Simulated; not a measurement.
Results of PBE (PAW) for antifluorite Na2Te.

Numerical settings: plane-wave cutoff 500 eV, scalar-relativistic PAW data made under PBE.

Computed at the level's own relaxed cell.

Task: Predict the volume per atom and lattice constant a.

Result: 
- volume per atom: 32.82 Å³/atom
- lattice constant a: 7.330 Å

Spin–orbit coupling is not included.

The computed numbers hold no vibrational or temperature effects.

The result took about 25 core-seconds (a rough figure).

The program is an electronic-structure code.
